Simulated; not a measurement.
Take TiC in the rock salt structure (space group Fm-3m, No. 225; a = 4.333 Å; relaxed with 0.1 eV smearing) as the base. Axes: x, y, z lie along the cube axes.

(Cell as relaxed with PBE.)

Levels (PAW): PBE (420 eV, scalar-relativistic without spin-orbit coupling); r2SCAN (500 eV, no spin-orbit coupling).

Each level relaxes its own structure.

```csv
base,PBE,r2SCAN
volume per atom,10.17 Å³,10.13 Å³
lattice parameter a,4.333 Å,4.328 Å
band gap,zero,zero
```

One thing is altered: the cell is stretched by 4.69 % along y with no lateral relaxation; the atoms relax in the strained cell.

```tsv
quantity	PBE	r2SCAN
energy relative to the base (free energy F)	+30 meV/atom	___
stress (xx, yy, zz, yz, xz, xy; compression positive)	(-5.2, -18.3, -5.2, 0.0, 0.0, 0.0) GPa	___
shortest interatomic distance	2.167 Å	___
band gap	zero	___
```

Predict the r2SCAN column.


- energy relative to the base (free energy F), r2SCAN: +31 meV/atom
- stress (xx, yy, zz, yz, xz, xy; compression positive), r2SCAN: (-5.5, -19.1, -5.5, 0.0, 0.0, 0.0) GPa
- shortest interatomic distance, r2SCAN: 2.164 Å
- band gap, r2SCAN: zero

PBE's energy relative to the base lies 1.1 meV/atom below r2SCAN's; PBE's shortest interatomic distance lies 0.003 Å above r2SCAN's (0.1 %); the two agree on the band gap. Neither level is exact; r2SCAN is the comparison here, not a measurement.

Stability against distortions was not tested. All final runs are without spin polarisation.
